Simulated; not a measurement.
**AlB2-type AlB2**

These are r²SCAN (plane waves, PAW) values and carry that method's errors.

Settings: plane-wave cutoff 500 eV, 18×18×12 k mesh (along the axes of the cell as run), Fermi–Dirac smearing 0.05 eV, scalar-relativistic PAW data made under PBE.

Cell: relaxed at this level.

For AlB2-type AlB2, the equilibrium volume per atom comes out as 8.46 Å³/atom, the lattice constant a comes out as 2.996 Å and the c axis length comes out as 3.263 Å.

Measured, for comparison: lattice constant a 3.006 Å, lattice parameter c 3.255 Å (300 K, not corrected to a static lattice, Al-deficient sample, Al0.89B2; as tabulated in Loa et al. (2002), arXiv:cond-mat/0206051). Computed (rounded) less measured: lattice constant a -0.3 %, lattice parameter c +0.2 %. A static lattice is as a rule a little smaller and stiffer than an uncorrected measurement, which narrows the difference in the lattice constant a and would widen misses of the other sign.

Computed values are for the static lattice.

Computing time: very roughly 21 core-seconds.
